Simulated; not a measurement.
Cell and atoms of amorphous Bi₄₄: The frame is taken from the quench, at a set temperature of 471 K (mean kinetic temperature of the ramp that ends there 465 K), run with the CHGNet potential and a short-range wall. The volume is set by the preparation, not predicted. It is a model cell: composition and starting density were chosen by hand, and all elements were melted together. Levels lie close to the Fermi energy in this frame, and no moments were tried. The stretch lasted under a few ps.

```yaml
crystal:
  lattice:
    - [11.65713, 0.00000, 0.00000]
    - [0.00000, 11.65713, 0.00000]
    - [0.00000, 0.00000, 11.65713]
  atoms:
    - { symbol: Bi, position: [0.21568, 0.58962, 0.49244] }
    - { symbol: Bi, position: [0.58747, 0.57266, 0.80496] }
    - { symbol: Bi, position: [0.43906, 0.68646, 0.62808] }
    - { symbol: Bi, position: [0.19970, 0.79480, 0.18009] }
    - { symbol: Bi, position: [0.24905, 0.62113, 0.87314] }
    - { symbol: Bi, position: [0.07387, 0.50551, 0.69241] }
    - { symbol: Bi, position: [0.09075, 0.19524, 0.82661] }
    - { symbol: Bi, position: [0.68650, 0.68544, 0.08695] }
    - { symbol: Bi, position: [0.94108, 0.73960, 0.19607] }
    - { symbol: Bi, position: [0.19379, 0.44030, 0.13728] }
    - { symbol: Bi, position: [0.57655, 0.47708, 0.54600] }
    - { symbol: Bi, position: [0.52438, 0.02768, 0.42049] }
    - { symbol: Bi, position: [0.58430, 0.19867, 0.87776] }
    - { symbol: Bi, position: [0.21091, 0.12290, 0.46618] }
    - { symbol: Bi, position: [0.05939, 0.82666, 0.70926] }
    - { symbol: Bi, position: [0.80448, 0.74116, 0.86007] }
    - { symbol: Bi, position: [0.59069, 0.74729, 0.35943] }
    - { symbol: Bi, position: [0.69681, 0.49334, 0.26849] }
    - { symbol: Bi, position: [0.70638, 0.23220, 0.62411] }
    - { symbol: Bi, position: [0.96565, 0.26022, 0.50447] }
    - { symbol: Bi, position: [0.24307, 0.07107, 0.04942] }
    - { symbol: Bi, position: [0.25013, 0.85088, 0.44159] }
    - { symbol: Bi, position: [0.37689, 0.31200, 0.36629] }
    - { symbol: Bi, position: [0.72828, 0.22977, 0.30904] }
    - { symbol: Bi, position: [0.98655, 0.13468, 0.24345] }
    - { symbol: Bi, position: [0.91635, 0.29189, 0.04616] }
    - { symbol: Bi, position: [0.32287, 0.28435, 0.86522] }
    - { symbol: Bi, position: [0.51277, 0.93509, 0.68410] }
    - { symbol: Bi, position: [0.86494, 0.53005, 0.54376] }
    - { symbol: Bi, position: [0.83295, 0.37918, 0.80534] }
    - { symbol: Bi, position: [0.38419, 0.82156, 0.98122] }
    - { symbol: Bi, position: [0.03179, 0.93960, 0.97109] }
    - { symbol: Bi, position: [0.72803, 0.99287, 0.95174] }
    - { symbol: Bi, position: [0.76092, 0.80063, 0.54868] }
    - { symbol: Bi, position: [0.39633, 0.23791, 0.61530] }
    - { symbol: Bi, position: [0.50337, 0.19312, 0.13435] }
    - { symbol: Bi, position: [0.40698, 0.57114, 0.24755] }
    - { symbol: Bi, position: [0.02383, 0.48071, 0.32526] }
    - { symbol: Bi, position: [0.98112, 0.89253, 0.46150] }
    - { symbol: Bi, position: [0.70281, 0.97163, 0.21884] }
    - { symbol: Bi, position: [0.52100, 0.46963, 0.04683] }
    - { symbol: Bi, position: [0.88687, 0.05052, 0.65297] }
    - { symbol: Bi, position: [0.02176, 0.57702, 0.01838] }
    - { symbol: Bi, position: [0.26034, 0.98828, 0.73733] }
```

The numbers are results of PBE, scalar-relativistic without spin-orbit coupling (plane waves to 420 eV, PAW), not measurements. Sampling: one k-point at (1/4, 1/4, 1/4); Fermi-Dirac width 0.1 eV; no spin polarisation. One k-point is coarse where levels lie close to the Fermi energy, as here: forces can move by some tenths of an eV/Å on a denser mesh.

Q: What static pressure (without the ions' kinetic part) does the frame have on this sampling and cutoff?

A: 13.1 kbar

Q: List the forces that the calculation returns.

A: 
```tsv
atom	Fx	Fy	Fz
Bi1	-0.21	-0.37	-0.56
Bi2	0.50	-0.37	0.02
Bi3	-0.46	0.55	-0.15
Bi4	0.67	0.02	-0.06
Bi5	0.21	0.03	0.03
Bi6	0.01	-0.04	0.54
Bi7	-1.49	0.01	0.12
Bi8	-0.12	0.79	0.10
Bi9	-0.41	0.44	0.65
Bi10	0.86	-1.09	-0.07
Bi11	0.46	-0.30	-0.09
Bi12	-0.44	0.09	0.20
Bi13	0.21	0.25	-0.31
Bi14	-0.60	-0.16	-0.01
Bi15	-0.26	-1.04	0.59
Bi16	-0.01	0.22	-0.65
Bi17	-0.28	0.48	-0.11
Bi18	0.13	-0.07	0.24
Bi19	-0.92	0.28	-0.49
Bi20	0.49	0.03	-0.26
Bi21	0.66	0.12	0.20
Bi22	0.48	0.16	-0.04
Bi23	0.28	0.23	-0.72
Bi24	0.12	-0.21	0.06
Bi25	0.02	-0.42	0.37
Bi26	0.42	0.35	-0.15
Bi27	0.60	0.66	0.83
Bi28	0.66	0.23	-0.07
Bi29	-1.01	0.56	-0.20
Bi30	-0.15	-0.04	-0.17
Bi31	0.00	0.51	-0.14
Bi32	-1.18	-0.35	0.01
Bi33	0.54	-0.56	-0.15
Bi34	-0.14	-0.75	0.87
Bi35	0.71	0.01	0.32
Bi36	0.00	-0.17	0.50
Bi37	-0.79	0.40	0.68
Bi38	-0.41	0.25	0.18
Bi39	0.19	0.49	-1.08
Bi40	0.23	-0.23	-0.04
Bi41	0.25	-0.71	-0.27
Bi42	0.32	-0.42	0.65
Bi43	-0.46	-0.22	-1.25
Bi44	0.33	0.39	-0.09
```
(forces in eV/Å)
